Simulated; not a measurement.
Start from AgBr in the rock salt structure (space group Fm-3m, No. 225).

```
CELL_PARAMETERS angstrom
      0.00000     2.89239     2.89239
      2.89239     0.00000     2.89239
      2.89239     2.89239     0.00000
ATOMIC_POSITIONS crystal
  Br 0.00000 0.00000 0.00000
  Ag 0.50000 0.50000 0.50000
```

Cartesian axes are those of the cell as printed.

Calculations: DFT with r2SCAN, PAW potentials and a 500 eV plane-wave cutoff, no spin-orbit coupling.

For the base:

```
Property                         Result
-----------------------------  --------
Shortest interatomic distance   2.892 Å
Band gap                        1.29 eV
Pressure                       0.00 GPa
```

The change: compressive biaxial strain of 1.88 % in the plane normal to [110], as in epitaxy on a mismatched substrate; the out-of-plane cell vector and the atoms relax.

Problem. Estimate the effect on the shortest interatomic distance.

Solution. The shortest interatomic distance decreases by 0.054 Å, from 2.892 Å to 2.838 Å.

Problem. How does this affect the band gap?

Solution. The band gap shrinks by 0.088 eV to 1.21 eV.

Problem. How does this affect the pressure?

Solution. The pressure (mean of the normal stresses, compression positive) goes from zero to 0.58 GPa.

Problem. Predict the new ratio −ε⊥/ε∥.

Solution. The ratio −ε⊥/ε∥ is 1.41.

Whether these cells are dynamically stable was not tested.
